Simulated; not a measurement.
Base system: KNbO$_{3}$ (space group P4mm, No. 99; a = 3.975 Å, c = 4.110 Å).

The values are results of an electronic-structure code, r2SCAN, PAW, cutoff 500 eV, without spin-orbit coupling, earlier PAW set, not measurements.

For the base:

| Quantity | Result |
|---|---|
| Lattice parameter a | 3.975 Å |
| c/a ratio | 1.034 |
| Smallest direct gap | 2.91 eV |

Now apply this change: a negative pressure, −1 GPa.

Task: Predict the new lattice parameter a, c/a ratio and smallest direct gap.

Result: The lattice parameter a goes up by 0.004 Å (3.975 Å → 3.979 Å); the c/a ratio grows by 0.006 to 1.040; the smallest direct gap is still 2.91 eV.

Load acts through the strain it causes; cell and atoms are relaxed under it. Stability against distortions was not tested. This is not the structure that KNbO3 has at room temperature and ambient pressure.
